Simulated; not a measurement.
## Generalised stacking-fault line: ZnS (zinc blende), {110} plane, cut in the gap of 1.92 Å between SZn and SZn layers, slip along 1/2<110>

Level of theory: PBE (plane waves to 420 eV, PAW).

One fault in a tilted periodic cell of 8 layers (15.397 Å high, held); atoms relax along the normal alone, which with the held height raises the peaks somewhat. Slip vector 3.849 Å long. k-points: Γ-centred 5×7×2 mesh; occupations: Fermi-Dirac, 0.050 eV; spin polarisation not allowed. Scalar-relativistic, no spin-orbit coupling.

(fraction of slip, γ (mJ/m²)): (0.000, 0); (0.083, 49); (0.167, 195); (0.250, 435); (0.333, 732); (0.417, 974); (0.500, 1060); (0.583, 974); (0.667, 732); (0.750, 435); (0.833, 195); (0.917, 48)

```json
{
 "highest_fault_energy_on_the_line": "1060 mJ/m² at 0.50 of the slip",
 "inner minima (faults that can rest on this line)": "none on the points computed",
 "steepest rise (ideal shear stress of rigid slip, from neighbouring points)": "9.3 GPa",
 "pressure_of_the_held_cell_at_the_peak": "0.05 GPa"
}
```
